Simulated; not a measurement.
A structure of (SiC)3/(GaN)1 wurtzite (10-10) superlattice on SiC (SiC held in this type, which need not be the stable form) off equilibrium:

```yaml
crystal:
  lattice:
    - [3.09193, 0.00000, 0.00000]
    - [0.00000, 5.07423, 0.00000]
    - [0.00000, 0.00000, 10.89446]
  atoms:
    - { symbol: Si, position: [0.00000, 0.00000, 0.00000] }
    - { symbol: C, position: [0.00000, 0.37600, 0.00000] }
    - { symbol: Si, position: [0.50000, 0.50000, 0.08193] }
    - { symbol: C, position: [0.50000, 0.87600, 0.08193] }
    - { symbol: Si, position: [0.50000, 0.00000, 0.24578] }
    - { symbol: C, position: [0.50000, 0.37600, 0.24578] }
    - { symbol: Si, position: [0.00000, 0.50000, 0.32771] }
    - { symbol: C, position: [0.00000, 0.87600, 0.32771] }
    - { symbol: Si, position: [0.00000, 0.00000, 0.49157] }
    - { symbol: C, position: [0.00000, 0.37600, 0.49157] }
    - { symbol: Si, position: [0.50000, 0.50000, 0.57349] }
    - { symbol: C, position: [0.50000, 0.87600, 0.57349] }
    - { symbol: Ga, position: [0.50000, 0.00000, 0.74297] }
    - { symbol: N, position: [0.50000, 0.37600, 0.74297] }
    - { symbol: Ga, position: [0.00000, 0.50000, 0.83052] }
    - { symbol: N, position: [0.00000, 0.87600, 0.83052] }
```

The numbers are results of PBE (plane waves to 420 eV, PAW), not measurements. No spin–orbit coupling. Its k-point mesh 8×5×2, Fermi–Dirac width 0.01 eV.

### Question
What forces act on the atoms (eV/Å, in the order given), and what is the pressure?

### Answer
| atom | Fx | Fy | Fz |
|---|---|---|---|
| Si1 | 0.000 | 0.123 | -1.063 |
| C2 | 0.000 | -0.719 | 0.923 |
| Si3 | 0.000 | -0.350 | -0.373 |
| C4 | 0.000 | -0.213 | -0.623 |
| Si5 | 0.000 | 0.120 | 0.116 |
| C6 | 0.000 | -0.008 | 0.241 |
| Si7 | 0.000 | 0.120 | -0.116 |
| C8 | 0.000 | -0.008 | -0.241 |
| Si9 | 0.000 | -0.350 | 0.373 |
| C10 | 0.000 | -0.213 | 0.623 |
| Si11 | 0.000 | 0.123 | 1.063 |
| C12 | 0.000 | -0.719 | -0.923 |
| Ga13 | 0.000 | -0.199 | -0.157 |
| N14 | 0.000 | 1.246 | -2.553 |
| Ga15 | 0.000 | -0.199 | 0.157 |
| N16 | 0.000 | 1.246 | 2.553 |

Pressure: 2.01 GPa.
